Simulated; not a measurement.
Cell and atoms of liquid or glassy (it is in mid-quench) Zn12Sb12S36: The frame is taken from the quench, at a set temperature of 942 K (mean kinetic temperature of the ramp that ends there 1061 K), run with the CHGNet potential and a short-range wall. The volume is set by the preparation, not predicted. It is a model cell: composition and starting density were chosen by hand, and all elements were melted together. Levels lie close to the Fermi energy in this frame, and no moments were tried. The stretch lasted under a few ps.

```yaml
crystal:
  lattice:
    - [11.75915, 0.00000, 0.00000]
    - [0.00000, 11.75915, 0.00000]
    - [0.00000, 0.00000, 11.75915]
  atoms:
    - { symbol: Zn, position: [0.26090, 0.35513, 0.46702] }
    - { symbol: Zn, position: [0.34394, 0.31532, 0.09978] }
    - { symbol: Zn, position: [0.37882, 0.98792, 0.73723] }
    - { symbol: Zn, position: [0.80261, 0.23582, 0.89502] }
    - { symbol: Zn, position: [0.19371, 0.12549, 0.47389] }
    - { symbol: Zn, position: [0.00354, 0.68793, 0.80247] }
    - { symbol: Zn, position: [0.89601, 0.88937, 0.40226] }
    - { symbol: Zn, position: [0.12094, 0.24386, 0.72425] }
    - { symbol: Zn, position: [0.30749, 0.66829, 0.78958] }
    - { symbol: Zn, position: [0.54202, 0.35823, 0.32189] }
    - { symbol: Zn, position: [0.70691, 0.75223, 0.25355] }
    - { symbol: Zn, position: [0.05461, 0.44926, 0.84137] }
    - { symbol: Sb, position: [0.38063, 0.34951, 0.78840] }
    - { symbol: Sb, position: [0.91170, 0.26798, 0.36348] }
    - { symbol: Sb, position: [0.59743, 0.61873, 0.89301] }
    - { symbol: Sb, position: [0.89599, 0.01221, 0.73396] }
    - { symbol: Sb, position: [0.02141, 0.60171, 0.48423] }
    - { symbol: Sb, position: [0.99172, 0.98067, 0.03387] }
    - { symbol: Sb, position: [0.59416, 0.81393, 0.50558] }
    - { symbol: Sb, position: [0.49237, 0.64098, 0.12112] }
    - { symbol: Sb, position: [0.38865, 0.01323, 0.38569] }
    - { symbol: Sb, position: [0.63846, 0.06210, 0.12289] }
    - { symbol: Sb, position: [0.18627, 0.61559, 0.19357] }
    - { symbol: Sb, position: [0.71232, 0.38000, 0.11711] }
    - { symbol: S, position: [0.11112, 0.02794, 0.33074] }
    - { symbol: S, position: [0.01196, 0.95905, 0.55333] }
    - { symbol: S, position: [0.28545, 0.16640, 0.71547] }
    - { symbol: S, position: [0.20752, 0.03664, 0.05731] }
    - { symbol: S, position: [0.54041, 0.25012, 0.06223] }
    - { symbol: S, position: [0.35271, 0.30906, 0.29591] }
    - { symbol: S, position: [0.95188, 0.53731, 0.24053] }
    - { symbol: S, position: [0.63886, 0.40883, 0.90442] }
    - { symbol: S, position: [0.96958, 0.85615, 0.21120] }
    - { symbol: S, position: [0.36837, 0.71507, 0.25980] }
    - { symbol: S, position: [0.22095, 0.44655, 0.72967] }
    - { symbol: S, position: [0.93569, 0.30553, 0.75992] }
    - { symbol: S, position: [0.52072, 0.98517, 0.59536] }
    - { symbol: S, position: [0.82230, 0.64288, 0.73113] }
    - { symbol: S, position: [0.09531, 0.26856, 0.52090] }
    - { symbol: S, position: [0.40826, 0.92141, 0.90602] }
    - { symbol: S, position: [0.49853, 0.62374, 0.70369] }
    - { symbol: S, position: [0.20824, 0.89562, 0.38699] }
    - { symbol: S, position: [0.07945, 0.42078, 0.23429] }
    - { symbol: S, position: [0.65599, 0.80198, 0.09753] }
    - { symbol: S, position: [0.73306, 0.27099, 0.49419] }
    - { symbol: S, position: [0.72750, 0.79011, 0.70355] }
    - { symbol: S, position: [0.63308, 0.53037, 0.28035] }
    - { symbol: S, position: [0.72185, 0.06219, 0.89517] }
    - { symbol: S, position: [0.17756, 0.70945, 0.66233] }
    - { symbol: S, position: [0.20283, 0.17837, 0.97298] }
    - { symbol: S, position: [0.37117, 0.47188, 0.97519] }
    - { symbol: S, position: [0.84267, 0.20595, 0.16833] }
    - { symbol: S, position: [0.77591, 0.72997, 0.43756] }
    - { symbol: S, position: [0.35397, 0.76320, 0.96598] }
    - { symbol: S, position: [0.04779, 0.57551, 0.97348] }
    - { symbol: S, position: [0.08325, 0.88436, 0.87149] }
    - { symbol: S, position: [0.78767, 0.00325, 0.55072] }
    - { symbol: S, position: [0.21936, 0.55602, 0.40228] }
    - { symbol: S, position: [0.40961, 0.98436, 0.19256] }
    - { symbol: S, position: [0.68508, 0.17966, 0.34622] }
```

Computed with PBE-D3(BJ), scalar-relativistic without spin-orbit coupling (plane waves to 420 eV, PAW). Sampling: one k-point at (1/4, 1/4, 1/4); Fermi-Dirac width 0.1 eV; no spin polarisation. One k-point is coarse where levels lie close to the Fermi energy, as here: forces can move by some tenths of an eV/Å on a denser mesh.

Q: What static pressure (without the ions' kinetic part) does the frame have on this sampling and cutoff?

A: -1.26 GPa

Q: What forces act on the atoms?

A: 
```tsv
atom	Fx	Fy	Fz
Zn1	-0.68	0.98	-0.89
Zn2	-0.20	0.08	-0.65
Zn3	-0.02	0.06	-0.92
Zn4	0.22	0.35	-0.28
Zn5	0.60	-1.10	-0.21
Zn6	1.04	0.61	0.44
Zn7	0.25	-0.03	0.00
Zn8	-1.65	0.57	-0.09
Zn9	0.86	-0.18	0.12
Zn10	0.10	-0.40	-0.25
Zn11	1.54	-0.83	2.74
Zn12	-0.39	-0.62	0.17
Sb13	1.72	0.17	0.79
Sb14	0.10	0.25	0.73
Sb15	0.47	-0.31	-2.08
Sb16	0.26	-1.16	-0.78
Sb17	0.93	0.00	-0.34
Sb18	0.43	0.08	0.62
Sb19	-0.28	-0.86	1.18
Sb20	0.32	0.13	-0.03
Sb21	-0.19	0.64	0.76
Sb22	-0.40	0.06	-0.56
Sb23	-0.71	-0.31	0.09
Sb24	0.08	0.12	-0.56
S25	0.44	0.56	-0.93
S26	-0.08	-0.08	0.80
S27	1.37	-1.58	-0.66
S28	-0.61	-1.08	0.77
S29	0.47	-0.81	0.63
S30	0.69	-0.16	0.66
S31	0.58	0.15	0.81
S32	0.78	0.37	-0.29
S33	-0.52	-0.40	-0.14
S34	0.17	-0.03	0.34
S35	-0.99	0.44	-1.00
S36	0.18	0.09	0.73
S37	-0.40	0.88	0.70
S38	-0.44	0.12	-0.08
S39	-0.55	1.46	0.66
S40	0.38	-0.33	1.34
S41	-0.48	-0.41	0.91
S42	-0.05	-1.04	0.18
S43	-0.36	-0.95	-0.99
S44	-1.01	0.59	-1.83
S45	0.33	0.33	-0.47
S46	0.35	0.38	0.80
S47	-0.49	-0.60	-0.05
S48	-0.29	0.09	0.84
S49	-1.51	0.23	-0.01
S50	0.55	2.05	0.33
S51	-0.56	-0.36	0.71
S52	0.26	-0.07	-1.85
S53	0.96	0.16	-1.63
S54	-0.27	-0.04	-0.98
S55	-0.45	0.54	-0.71
S56	-1.35	-0.43	-0.23
S57	-0.15	0.34	-0.81
S58	-0.75	0.58	1.40
S59	1.19	0.22	-1.06
S60	-1.78	0.48	1.11
```
(forces in eV/Å)
